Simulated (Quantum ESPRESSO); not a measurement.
**A self-consistent single point of ZnGeP₂ (I-42d, 8 atoms in the cell) with Quantum ESPRESSO**

Computed with PBE, PSlibrary PAW (PBE) pseudopotentials (plane waves; Quantum ESPRESSO).

Input as run:

```fortran
&control
  calculation = 'scf'
  prefix = 'scf'
  outdir = './tmp'
  pseudo_dir = './'
  verbosity = 'high'
  tprnfor = .true.
  tstress = .true.
/
&system
  ibrav = 7
  A = 5.45499800
  C = 10.75420800
  nat = 8
  ntyp = 3
  ecutwfc = 50
  ecutrho = 300
  occupations = 'smearing'
  smearing = 'fermi-dirac'
  degauss = 0.0036749
/
&electrons
  conv_thr = 1.0d-9
/
ATOMIC_SPECIES
Zn    65.3800  Zn.pbe-dn-kjpaw_psl.1.0.0.UPF
Ge    72.6300  Ge.pbe-n-kjpaw_psl.1.0.0.UPF
P     30.9738  P.pbe-n-kjpaw_psl.1.0.0.UPF
ATOMIC_POSITIONS crystal
Zn   -0.50000000    0.25000000    0.75000000
Zn    0.00000000    0.00000000    0.00000000
Ge   -0.50000000    0.75000000    0.25000000
Ge    0.00000000    0.50000000    0.50000000
P    -0.00456000    0.62500000    0.12956000
P    -0.50456000    0.37956000    0.37500000
P    -0.99544000    0.12500000    0.62044000
P    -0.49544000    0.87044000    0.87500000
K_POINTS automatic
4 4 4  0 0 0
```

Output (repeated stretches shortened):

```
     file Zn.pbe-dn-kjpaw_psl.1.0.0.UPF: wavefunction(s)  4S 3D renormalized
     file P.pbe-n-kjpaw_psl.1.0.0.UPF: wavefunction(s)  3S 3P renormalized
     G-vector sticks info
     --------------------
     sticks:   dense  smooth     PW     G-vecs:    dense   smooth      PW
     Sum        2803    1873    561                94745    51569    8573

     bravais-lattice index     =            7
     lattice parameter (alat)  =      10.3085  a.u.
     unit-cell volume          =    1079.7774 (a.u.)^3
     number of atoms/cell      =            8
     number of atomic types    =            3
     number of electrons       =        52.00
     number of Kohn-Sham states=           31
     kinetic-energy cutoff     =      50.0000  Ry
     charge density cutoff     =     300.0000  Ry
     scf convergence threshold =      1.0E-09
     mixing beta               =       0.7000
     number of iterations used =            8  plain     mixing
     Exchange-correlation= SLA  PW   PBX  PBC
                           (   1   4   3   4   0   0   0)

     crystal axes: (cart. coord. in units of alat)
               a(1) = (   0.500000  -0.500000   0.985721 )
               a(2) = (   0.500000   0.500000   0.985721 )
               a(3) = (  -0.500000  -0.500000   0.985721 )

     reciprocal axes: (cart. coord. in units 2 pi/alat)
               b(1) = (  1.000000 -1.000000  0.000000 )
               b(2) = (  0.000000  1.000000  0.507243 )
               b(3) = ( -1.000000  0.000000  0.507243 )

     ./Zn.pbe-dn-kjpaw_psl.1.0.0.UPF
     Pseudo is Projector augmented-wave + core cor, Zval = 12.0
     Shape of augmentation charge: PSQ
     Using radial grid of 1201 points,  6 beta functions with:
     Q(r) pseudized with 0 coefficients

     ./Ge.pbe-n-kjpaw_psl.1.0.0.UPF
     Pseudo is Projector augmented-wave + core cor, Zval =  4.0
     Shape of augmentation charge: PSQ
   [... lines left out ...]
         1        Zn     tau(   1) = ( -0.5000000  0.2500000  0.7500000  )
         2        Zn     tau(   2) = (  0.0000000  0.0000000  0.0000000  )
         3        Ge     tau(   3) = ( -0.5000000  0.7500000  0.2500000  )
         4        Ge     tau(   4) = (  0.0000000  0.5000000  0.5000000  )
         5        P      tau(   5) = ( -0.0045600  0.6250000  0.1295600  )
         6        P      tau(   6) = ( -0.5045600  0.3795600  0.3750000  )
         7        P      tau(   7) = ( -0.9954400  0.1250000  0.6204400  )
         8        P      tau(   8) = ( -0.4954400  0.8704400  0.8750000  )

     number of k points=    13  Fermi-Dirac smearing, width (Ry)=  0.0037
                       cart. coord. in units 2pi/alat
        k(    1) = (   0.0000000   0.0000000   0.0000000), wk =   0.0312500
        k(    2) = (  -0.2500000   0.0000000   0.1268108), wk =   0.2500000
        k(    3) = (   0.5000000   0.0000000  -0.2536216), wk =   0.1250000
   [... 10 lines left out ...]

     Dense  grid:    94745 G-vectors     FFT dimensions: (  72,  72,  72)

     Smooth grid:    51569 G-vectors     FFT dimensions: (  60,  60,  60)

     Initial potential from superposition of free atoms

     starting charge      51.9907, renormalised to      52.0000
     Self-consistent Calculation

     iteration #  1     ecut=    50.00 Ry     beta= 0.70
     Davidson diagonalization with overlap

---- Real-time Memory Report at c_bands before calling an iterative solver
           364 MiB given to the printing process from OS
           127 MiB allocation reported by mallinfo(arena+hblkhd)
------------------
     ethr =  1.00E-02,  avg # of iterations =  4.2

     Threshold (ethr) on eigenvalues was too large:
     Diagonalizing with lowered threshold

     Davidson diagonalization with overlap

---- Real-time Memory Report at c_bands before calling an iterative solver
           419 MiB given to the printing process from OS
           148 MiB allocation reported by mallinfo(arena+hblkhd)
------------------
     ethr =  4.44E-04,  avg # of iterations =  2.0

     total energy              =   -1037.88476716 Ry
     estimated scf accuracy    <       0.23522393 Ry

     iteration #  2     ecut=    50.00 Ry     beta= 0.70
     Davidson diagonalization with overlap

   [... lines left out ...]
------------------
     ethr =  1.95E-04,  avg # of iterations =  2.3

     total energy              =   -1037.94489182 Ry
     estimated scf accuracy    <       0.01344965 Ry

   [... 6 blocks of this kind left out ...]

     iteration # 10     ecut=    50.00 Ry     beta= 0.70
     Davidson diagonalization with overlap

---- Real-time Memory Report at c_bands before calling an iterative solver
           437 MiB given to the printing process from OS
           168 MiB allocation reported by mallinfo(arena+hblkhd)
------------------
     ethr =  3.29E-11,  avg # of iterations =  3.9

     total energy              =   -1037.94863646 Ry
     estimated scf accuracy    <          4.0E-09 Ry

     iteration # 11     ecut=    50.00 Ry     beta= 0.70
     Davidson diagonalization with overlap

---- Real-time Memory Report at c_bands before calling an iterative solver
           437 MiB given to the printing process from OS
           168 MiB allocation reported by mallinfo(arena+hblkhd)
------------------
     ethr =  7.61E-12,  avg # of iterations =  2.8
     End of self-consistent calculation

          k = 0.0000 0.0000 0.0000 (  6483 PWs)   bands (ev):

    -6.6453  -3.6450  -3.6363  -3.6363  -2.7541  -0.4276  -0.3038  -0.2655
    -0.2655  -0.2188  -0.1161  -0.1103   0.0120   0.0286   0.0466   0.0466
     1.5675   2.3107   2.3107   2.6165   2.9477   4.0205   4.0205   6.4765
     6.4765   6.5564   7.9614   7.9711   8.2121   9.7262   9.7263

     occupation numbers
     1.0000   1.0000   1.0000   1.0000   1.0000   1.0000   1.0000   1.0000
     1.0000   1.0000   1.0000   1.0000   1.0000   1.0000   1.0000   1.0000
     1.0000   1.0000   1.0000   1.0000   1.0000   1.0000   1.0000   1.0000
     1.0000   1.0000   0.0000   0.0000   0.0000   0.0000   0.0000

          k =-0.2500 0.0000 0.1268 (  6450 PWs)   bands (ev):

    -6.3816  -4.3408  -3.8505  -3.7395  -2.0960  -0.6904  -0.3142  -0.2549
    -0.2215  -0.1949  -0.1463  -0.0947  -0.0464   0.0127   0.1242   0.3837
     1.6577   2.1293   2.6085   2.9878   3.1905   4.0519   4.1811   4.7624
     5.6771   6.1699   8.6862   8.9574   9.0648   9.5154   9.6332

     occupation numbers
     1.0000   1.0000   1.0000   1.0000   1.0000   1.0000   1.0000   1.0000
     1.0000   1.0000   1.0000   1.0000   1.0000   1.0000   1.0000   1.0000
     1.0000   1.0000   1.0000   1.0000   1.0000   1.0000   1.0000   1.0000
     1.0000   1.0000   0.0000   0.0000   0.0000   0.0000   0.0000

   [... 11 blocks of this kind left out ...]

     the Fermi energy is     7.1480 ev

!    total energy              =   -1037.94863647 Ry
     estimated scf accuracy    <          1.5E-10 Ry
     smearing contrib. (-TS)   =      -0.00000003 Ry
     internal energy E=F+TS    =   -1037.94863643 Ry

     The total energy is F=E-TS. E is the sum of the following terms:
     one-electron contribution =    -187.99877225 Ry
     hartree contribution      =     138.75248702 Ry
     xc contribution           =    -125.13947428 Ry
     ewald contribution        =    -199.10496621 Ry
     one-center paw contrib.   =    -664.45791072 Ry
      -> PAW hartree energy AE =     284.72329449 Ry
      -> PAW hartree energy PS =    -283.34382173 Ry
      -> PAW xc energy AE      =    -786.85065743 Ry
      -> PAW xc energy PS      =     121.01327396 Ry
      -> total E_H with PAW    =     140.13195978 Ry
      -> total E_XC with PAW   =    -790.97685776 Ry

     convergence has been achieved in  11 iterations

     Forces acting on atoms (cartesian axes, Ry/au):

     atom    1 type  1   force =     0.00000000    0.00000000    0.00000000
     atom    2 type  1   force =    -0.00000000    0.00000000    0.00000000
     atom    3 type  2   force =    -0.00000000    0.00000000    0.00000000
     atom    4 type  2   force =    -0.00000000   -0.00000000    0.00000000
     atom    5 type  3   force =     0.00698701   -0.00000000   -0.00000000
     atom    6 type  3   force =     0.00000000   -0.00698701    0.00000000
     atom    7 type  3   force =    -0.00698701    0.00000000    0.00000000
     atom    8 type  3   force =     0.00000000    0.00698701    0.00000000

     Total force =     0.013974     Total SCF correction =     0.000018

          total   stress  (Ry/bohr**3)                   (kbar)     P=       19.10
   0.00013252  -0.00000000  -0.00000000           19.49       -0.00       -0.00
  -0.00000000   0.00013252   0.00000000           -0.00       19.49        0.00
  -0.00000000   0.00000000   0.00012444           -0.00        0.00       18.31

   JOB DONE.
```

The run converged in 11 iterations.

The starting cell comes from a database of computed structures (which also holds hypothetical and non-ambient phases and stackings), without a prior relaxation at this level. Its lattice was rescaled by a random factor within 2.5 % of one.

Cost on one core of a shared machine: roughly 3 min.
